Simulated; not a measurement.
How a calculation on TiCdO3 (R-3, 10 atoms in the cell) responds to its settings

TiCdO3 is taken in the trigonal space group R-3, hexagonal axes (No. 148), Pearson symbol hR10. Cell: a = b = 5.260 Å, c = 14.905 Å, α = β = 90.00°, γ = 120.00°. Ti on 6c sees 3 O at 1.890 Å and 3 O at 2.083 Å. Cd on 6c has 3 O at 2.229 Å and 3 O at 2.419 Å. O on 18f is surrounded by 1 Ti at 1.890 Å and 1 Ti at 2.083 Å and 1 Cd at 2.229 Å and 1 Cd at 2.419 Å. (Neighbours: up to the widest gap in distance over summed covalent radii, below 1.35, at either atom; cation-cation and far metal-metal contacts left out.)
(The calculation used a cell of 10 atoms; values per cell refer to that cell.)

Base run A: PBEsol, default PAW files made with PBE, self-consistent single point.

Its settings: basis.ecutwfc = 420 eV; kpoints.mp_grid.grid = 4 4 4; hamiltonian.xc = pbesol; hamiltonian.pseudopotentials = {kind: paw} (the program's default PAW files); scf.occupations.method = fixed.

The starting cell comes from a database of computed structures (which also holds hypothetical and non-ambient phases and stackings), without a prior relaxation at this level. In the base run, with a pressure of about -3 GPa the cell is away from its equilibrium volume at this level. The program's pressure includes its estimate of the finite-basis (Pulay) stress.

Runs:
- B: magnetization.noncollinear: default → true; magnetization.spin_orbit: default → true [PBEsol with spin-orbit coupling]
- C: hamiltonian.pseudopotentials: {kind: paw} (the program's default PAW files) → {kind: paw_fr}; magnetization.noncollinear: default → true; magnetization.spin_orbit: default → false
- D: hamiltonian.xc: pbesol → lda; magnetization.noncollinear: default → true; magnetization.spin_orbit: default → true [LDA (PW92) with spin-orbit coupling]

```tsv
run	pressure (GPa)	largest force (eV/Å)	gap on the mesh (eV)
A	-3.06	0.085	2.997
B	-3.09	0.085	2.993
C	-3.06	0.085	2.997
D	-8.71	0.141	2.947
```

Run D against A: The pressure goes from -3.06 to -8.71 GPa, the largest force goes from 0.085 to 0.141 eV/Å and the gap on the mesh goes from 2.997 to 2.947 eV.

Run B against A: The pressure hardly changes (-3.06 to -3.09 GPa), the largest force stays at 0.085 eV/Å and the gap on the mesh moves little (2.997 to 2.993 eV).

Keys are those of the program.
